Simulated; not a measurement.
# How the elastic constant C44 of AlB2-type AlB2 moves with the method

No measured value is used here.

```json
[
 {"level (code)": "LDA", "value (GPa)": "44.3", "cell (Å³/atom)": "8.25"},
 {"level (code)": "PBE", "value (GPa)": "38.2", "cell (Å³/atom)": "8.59"},
 {"level (code)": "PBEsol", "value (GPa)": "43.5", "cell (Å³/atom)": "8.47"},
 {"level (code)": "revPBE", "value (GPa)": "36.9", "cell (Å³/atom)": "8.71"},
 {"level (code)": "PBE-D3(BJ)", "value (GPa)": "47.8", "cell (Å³/atom)": "8.32"},
 {"level (code)": "r²SCAN", "value (GPa)": "40.4", "cell (Å³/atom)": "8.46"}
]
```

PBE-D3(BJ): the dispersion coefficients are held fixed in the derivatives. Each level is taken at its own relaxed cell. Cutoffs differ between the levels. The program's density-functional and Hartree–Fock values are scalar-relativistic unless marked +SOC, with PAW data made under PBE.

The program is an electronic-structure code.
